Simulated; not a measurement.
Short convergence ladders for a (110) slab of NaI (cut from a parent of space group no. 225; 8 atoms in the cell)

```xyz
8
Lattice="6.4894 0.0000 0.0000 0.0000 4.5887 0.0000 0.0000 0.0000 20.8830" Properties=species:S:1:pos:R:3 pbc="T T T"
I      0.0000     3.4415     7.0000
I      3.2447     1.1472     9.2943
I      0.0000     3.4415    11.5887
I      3.2447     1.1472    13.8830
Na     0.0000     1.1472     9.2943
Na     3.2447     3.4415     7.0000
Na     0.0000     1.1472    13.8830
Na     3.2447     3.4415    11.5887
```

Base method: LDA (PW92), default PAW files made with PBE (plane waves).

Base settings: basis.ecutwfc = 420 eV; kpoints.mp_grid.grid = 2 3 1; hamiltonian.xc = lda; hamiltonian.pseudopotentials = {kind: paw} (the program's default PAW files); scf.occupations.method = fermi_dirac; scf.occupations.width = 0.01 eV.

The count of work is k-points × plane waves × bands × iterations; it is no time. Core times come from one kind of shared machine, to one figure; runs under 30 s give none.

**The vacuum**

The mesh stays at the base's, so the ladder's end is converged at best in this setting alone.

Only quantities that move along the ladder and can be compared are tabulated; the gap is left out on so coarse a mesh.

| vacuum between outermost atoms (Å) | free energy less the last step's (meV/atom) | largest difference of a force vector from the last step's (eV/Å) | count of work / last |
|---|---|---|---|
| 3.0 | -77.71 | 0.433 | 0.23 |
| 4.0 | -31.46 | 0.210 | 0.30 |
| 5.0 | -11.06 | 0.079 | 0.32 |
| 6.0 | -3.86 | 0.028 | 0.30 |
| 7.0 | -1.39 | 0.010 | 0.32 |
| 8.0 | -0.51 | 0.004 | 0.35 |
| 10.0 | -0.08 | 0.000 | 0.39 |
| 12.0 | -0.01 | 0.000 | 0.44 |
| 14.0 | 0.00 | 0.000 | 0.57 |
| 17.0 | 0.00 | 0.000 | 0.65 |
| 20.0 | 0.00 | 0.000 | 0.73 |
| 25.0 | 0.00 | 0.000 | 0.87 |
| 30.0 | 0.00 | 0.000 | 1.0 |

Smallest vacuum between outermost atoms (Å) that holds the free energy within 1 meV/atom of the last step, with all finer ones: 8.0, at 0.35 of the last step's count of work; the step before is off by 1.4 meV/atom.

Smallest vacuum between outermost atoms (Å) that holds the forces within 0.02 eV/Å of the last step, with all finer ones: 7.0, at 0.32 of the last step's count of work; the step before is off by 0.028 eV/Å.

**The k-point mesh**

Only quantities that move along the ladder and can be compared are tabulated.

```tsv
kpoints.mp_grid.grid	free energy less the last step's (meV/atom)	largest difference of a force vector from the last step's (eV/Å)	gap on the mesh (eV)	count of work / last	core time / last (rough)
1 2 1	80.48	0.176	2.757	0.049	–
2 2 1	36.49	0.018	2.805	0.097	–
2 3 1	4.35	0.004	2.828	0.097	–
3 4 1	0.57	0.000	2.834	0.15	–
3 5 1	0.11	0.000	2.835	0.12	–
4 5 1	0.09	0.000	2.835	0.22	–
5 6 1	0.01	0.000	2.835	0.25	–
5 7 1	0.00	0.000	2.835	0.25	–
6 9 1	0.00	0.000	2.835	0.42	0.5
7 10 1	0.00	0.000	2.835	0.50	0.5
8 12 1	0.00	0.000	2.835	0.73	0.7
10 14 1	0.00	0.000	2.835	1.0	1
```

Coarsest kpoints.mp_grid.grid that holds the forces within 0.01 eV/Å of the last step, with all finer ones: 2 3 1, at 0.097 of the last step's count of work; the step before is off by 0.018 eV/Å.

Coarsest kpoints.mp_grid.grid that holds the free energy within 2 meV/atom of the last step, with all finer ones: 3 4 1, at 0.15 of the last step's count of work; the step before is off by 4.3 meV/atom.

**The plane-wave cutoff**

The mesh stays at the base's, so the ladder's end is converged at best in this setting alone.

Only quantities that move along the ladder and can be compared are tabulated; the gap is left out on so coarse a mesh.

| basis.ecutwfc | free energy less the last step's (meV/atom) | largest difference of a force vector from the last step's (eV/Å) | count of work / last |
|---|---|---|---|
| 210 eV | 3818.88 | 0.039 | 0.14 |
| 250 eV | 666.90 | 0.018 | 0.16 |
| 295 eV | 76.54 | 0.000 | 0.21 |
| 355 eV | 3.05 | 0.000 | 0.27 |
| 420 eV | 1.08 | 0.000 | 0.35 |
| 505 eV | 0.24 | 0.000 | 0.47 |
| 630 eV | 0.10 | 0.000 | 0.65 |
| 840 eV | 0.00 | 0.000 | 1.0 |

Coarsest basis.ecutwfc that holds the forces within 0.02 eV/Å of the last step, with all finer ones: 250 eV, at 0.16 of the last step's count of work; the step before is off by 0.039 eV/Å.

Coarsest basis.ecutwfc that holds the free energy within 5 meV/atom of the last step, with all finer ones: 355 eV, at 0.27 of the last step's count of work; the step before is off by 77 meV/atom.

On the base run: the starting cell has typed, rounded lattice constants, without a prior relaxation at this level. The slab is cut from that crystal, and its faces are unrelaxed. Its lattice was rescaled by up to half a per cent. Spin-orbit coupling is off. Spin polarisation is off, though cut faces can carry moments; a gap of a slab can lie between surface states.

Left out of this page: 1 run of the series outside the window shown, repeating another row's setting, or not comparable.

Keys are those of the program.
